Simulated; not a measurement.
Consider the following.

End structure of a constructed model of the (111) surface of fcc Ag, a layer of Hf in place of the third plane (bottom of the slab: a bare face, its two planes held):

```yaml
crystal:
  lattice:
    - [2.93338, 0.00000, 0.00000]
    - [-1.46669, 2.54038, 0.00000]
    - [0.00000, 0.00000, 28.50000]
  atoms:
    - { symbol: Ag, position: [0.33333, 0.66667, 0.28359] }
    - { symbol: Ag, position: [0.66667, 0.33333, 0.36763] }
    - { symbol: Ag, position: [0.00000, 0.00000, 0.45273] }
    - { symbol: Hf, position: [0.33333, 0.66667, 0.54165] }
    - { symbol: Ag, position: [0.66667, 0.33333, 0.62992] }
    - { symbol: Ag, position: [0.00000, 0.00000, 0.71443] }
```

Model: 6-atom slab, 12.3 Å thick at the start with caps and adatoms (thin: gaps and levels are the slab's own), 15x15x1 mesh, Fermi-Dirac 0.1 eV, dipole correction, 2 atoms held, the rest relaxed; symmetry of the start imposed; no spin, no spin-orbit, no U. In PBE it is, or lies within 0.01 eV a 1x1 cell of, the lowest of the 2 structures of its composition computed so far; subsurface sites and larger cells were not tried.

What work function of the top face does PBE run with an electronic-structure code give?

4.27 eV
